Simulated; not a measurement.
Functionals compared on OH on monolayer 1H WS2, one in a 3x3 cell, started at the site 'bridge S-S (span 3.2 Å)', in the program (plane waves, PAW). The structure was relaxed with PBE; the other rows are single points on it, each with its references at the same level. Cutoff 420 eV (500 eV for r2SCAN). The points keep PBE's geometry, so the relaxation of a polaron and the settling of charge on one site are left out.

Host crystal: monolayer 1H WS2, with a band gap (PBE, scalar-relativistic without spin-orbit coupling).

Model: 29-atom slab, 2x2x1 mesh, Fermi-Dirac 0.01 eV, dipole correction, 1 atoms held, the rest relaxed; no symmetry held; spin-polarised, ending with about 1.0 μB a cell; orders that need a larger cell were not tried, no spin-orbit, no U, no dispersion correction. At the end it is bonded to S. In PBE it is, or lies within 0.03 eV of, the lowest of the starts that converged. These notes are the PBE run's. r2SCAN: The program's check for a lower electronic state was not made. Adsorption energies are against H2O(g) − ½ H2(g). A negative adsorption energy means that the adsorbate is more stable on the surface than in its reference.

| functional | adsorption energy (eV) | magnetic moment of the cell (μB) | rough cost of the single point |
|---|---|---|---|
| PBE | 2.59 | 1.00 | – |
| RPBE | 2.67 | 1.00 | about 9 core-minutes (a rough figure) |
| r2SCAN | 2.62 | 1.00 | roughly 15 core-minutes |

The program is an electronic-structure code.
